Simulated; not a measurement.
## Uncharged defects in TiO2 (anatase)

Each row is a formation energy against the perfect crystal and the reservoirs in brackets; V_X is an empty X site, X_Y an X atom on a Y site, X_i an atom off the sites. Values in eV.

Plane-wave PAW calculations with the program, its default PAW set, cutoff 420 eV, 500 eV for r2SCAN. The structures are at rest with PBE, within the held lattices; other levels are single points on them. Neutral cells; Fermi-Dirac smearing of at most 0.10 eV in the solids, energies taken to zero width. The lattices are those relaxed with PBE, so at other levels the solids can be strained, which adds to the spread. Larger cells are relaxed from a start prepared with the learned potential CHGNet, on a coarser mesh till forces fall under 0.03 eV/Å, which some starts already meet. A dispersion term (D3(BJ), or D4 for r2SCAN) was computed beside these levels and is taken off wherever the name lacks it. The PAW files were made for PBE and serve at the other functionals too. Space groups of crystals are read within 0.01 Å. Nuclei at rest; no vibrational terms. No structure search was made; lower ones may exist. No search over spin orders was made beyond those shown. No correction for cell size. Mesh and cell size may move defect energies by 0.1 eV or more. The value holds for the reservoirs listed; other chemical potentials shift it. For some rows a cell is symmetric and got no random move, so less symmetric positions weren't tried.

```json
[
 {"system": "N_i (108 sites; N_i amid 1 O; N2 (gas)); parallel moments; TiO2: no spin", "PBE": "4.26", "r2SCAN": "4.17"},
 {"system": "Ag_i (48 sites; Ag_i amid 4 O; Ag (fcc)); TiO2: no spin", "PBE": "3.64", "r2SCAN": "___"},
 {"system": "H_i + N_O (108 sites; H_i amid 1 N; 1.0 Å apart; O2 (gas); H2 (gas); N2 (gas)); TiO2: no spin", "PBE": "3.09", "r2SCAN": "3.07"},
 {"system": "O_i + 2 V_O (108 sites; V_O amid 3 Ti; O_i amid 2 Ti; 0.9 Å apart; O2 (gas)); TiO2: no spin", "PBE": "4.21", "r2SCAN": "4.80"}
]
```

Question: Complete the blanks.

Answer: 
- Ag_i (48 sites; Ag_i amid 4 O; Ag (fcc)); TiO2: no spin, r2SCAN: 3.42
